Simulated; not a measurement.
## OH on the 1x1 (101) surface of anatase TiO2 (cut with top plane O), one in a 2x1 cell, started at the site 'top O #2'

Host crystal: anatase TiO2, with a band gap (PBE, scalar-relativistic without spin-orbit coupling).

Computed with PBE (plane waves to 420 eV, PAW).

Slab: 38 atoms, 9.4 Å thick at the start under the adsorbate (thin: gaps and levels are the slab's own); k 3x4x1, smearing 0.01 eV, dipole-corrected; 14 atoms held, the rest relaxed; no symmetry held; spin-polarised, ending with about 1.0 μB a cell; orders that need a larger cell were not tried, no spin-orbit, no U, no dispersion correction. At the end it is bonded to Ti. In PBE it is, or lies within 0.03 eV of, the lowest of the starts that converged.

- adsorption energy against H2O(g) − ½ H2(g): 2.29 eV
- gap of the slab on its k-mesh: 0.82 eV
- highest filled level below the top vacuum level: 7.09 eV
- change of the step from the bottom to the top vacuum level, against the clean slab: -0.38 eV
- energy released by relaxation: 4.38 eV
- height of the binding atom over the mean of the host atoms within 0.3 Å of the top one: 1.063 Å
- magnetic moment of the cell: 1.00 μB
- nearest host atoms of the binding atom: Ti at 2.09 Å, O at 2.20 Å, O at 2.70 Å
- largest move of a host atom: 0.16 Å
- note: in the relaxation the adsorbate left its starting site by 1.2 Å
- cost: about 90 core-minutes (a rough figure)

A negative adsorption energy means that the adsorbate is more stable on the surface than in its reference.
